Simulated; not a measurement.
Consider PtS2 in the CdI2 type structure (space group P-3m1, No. 164; a = 3.5595 Å, c = 4.3825 Å; layered; relaxed with 0.1 eV smearing). At this level the layers collapse towards each other: c is far shorter than in real PtS2, and the cell is metallic, whereas the real crystal is a semiconductor. The responses below are those of this collapsed cell. Axes: x lies along a and z along c of the hexagonal cell.

Level of theory: plane-wave PAW DFT at the PBEsol-D3(BJ) level (unnamed code 420 eV), spin-orbit coupling left out.

Before the change:

```
Property    Value
--------  -------
Pressure  0.0 GPa
```

One thing is altered: biaxial strain −1.00 %, plane normal [001], relaxed out of plane (Cartesian); in-plane vectors clamped, the third vector and the atoms free.

**Question.** What happens to the pressure?

**Answer.** The pressure (mean of the normal stresses, compression positive) goes from zero to 2.0 GPa.

**Question.** What happens to the out-of-plane strain?

**Answer.** The out-of-plane strain comes out as +1.15 %.

Whether these cells are dynamically stable was not tested. The final runs are not spin-polarised.
